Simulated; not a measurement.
Cells marked so need not be the phases stable at ambient conditions, and some may be hypothetical.

 Where the default PAW files enter, the runs use the earlier of the program's two default sets.

By PBEsol, each system below comes out a metal.

Ballistic conductance counts the channels of both spins, as a mean over 0.1 eV about the Fermi level; spin-orbit coupling is left out.

A. Rh (P6_3/mmc, hcp (Mg type), not sure to be the ambient phase, 2 atoms a cell, 14.3 Å³ an atom, -14 GPa at this level), current normal to (100)
B. TiAl3 (I4/mmm, not sure to be the ambient phase, 4 atoms a cell, 15.6 Å³ an atom), current normal to (100)
C. Co2Ge (P6_3/mmc, not sure to be the ambient phase, 6 atoms a cell, 11.6 Å³ an atom, -9 GPa at this level), current normal to (111), started ferromagnetic, but the run lost its moments and ended non-magnetic
D. W$_{2}$C (P-3m1, not sure to be the ambient phase, 3 atoms a cell, 12.7 Å³ an atom, -10 GPa at this level), current normal to (001)

### Question
Order them by ballistic conductance per area (lowest first) at the level PBEsol run with an electronic-structure code.

### Answer
B (0.55 × 10¹⁵ S/m²), C (0.67 × 10¹⁵ S/m²), D (1.1 × 10¹⁵ S/m²), A (1.6 × 10¹⁵ S/m²)
